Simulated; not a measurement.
Take Au in the fcc (Cu type) structure (space group Fm-3m, No. 225; a = 4.157 Å) as the base.

The other end (x = 1) is Cu in the fcc (Cu type) structure (space group Fm-3m, No. 225): 11.96 Å³/atom, gap zero.

Computed with Kohn–Sham DFT with the PBE functional, run with PAW and 420 eV plane waves, no spin-orbit coupling.

The change: a fraction x = 0.5 of the Au sites is given to Cu, ordered in a cell of 4 atoms (starting symmetry I4_1/amd) and fully relaxed.

Starting cell:

```xyz
4
Lattice="0.0000 -3.9112 0.0000 0.0000 0.0000 -3.9112 3.9112 1.9556 1.9556" Properties=species:S:1:pos:R:3 pbc="T T T"
Cu     0.0000     0.0000     0.0000
Au     0.0000    -1.9556    -1.9556
Au     1.9556    -1.9556     0.0000
Cu     1.9556     0.0000    -1.9556
```

Q: Estimate the effect on the deviation of the volume from the linear.

A: The deviation of the volume from the linear (Vegard-type) interpolation comes out as +1.0 %.

Q: What does the calculation give for the mixing energy after the change?

A: The mixing energy amounts to -0.03 eV/atom (to 0.01 eV only: unlike meshes or grids).

These are small ordered cells, not random alloys; other orderings at the same x differ. Stability against distortions was not tested. All final runs are without spin polarisation.
